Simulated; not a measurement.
## What Pb on a C site, symmetric start does to WC

The parent structure is a 20-atom supercell of WC (space group P-6m2, No. 187; a = 2.8987 Å, c = 2.8280 Å) at its relaxed geometry.

Now apply this change: one C atom is replaced by Pb, atoms relaxed at fixed cell.

The values are results of PBEsol (plane waves to 420 eV, PAW, no SOC), earlier PAW set, not measurements. k-mesh 6×7×6 (Γ-centred); smearing 0.05 eV (Fermi–Dirac).

The mean distance from the defect site to its nearest host atoms grows by 0.21 Å to 2.40 Å.

Cost of the whole job for the changed cell (relaxation, final SCF and bands): very roughly 30 core-minutes.

The cell is small, so the values are those of an ordered compound at a high defect concentration; dilute-limit values will differ. The defect started on the ideal C site; the defect cell has no symmetry (P1), so none held the atoms in place. All final runs are without spin polarisation. The defect cell is not spin-polarised.

The program is a quantum-chemistry and plane-wave code.
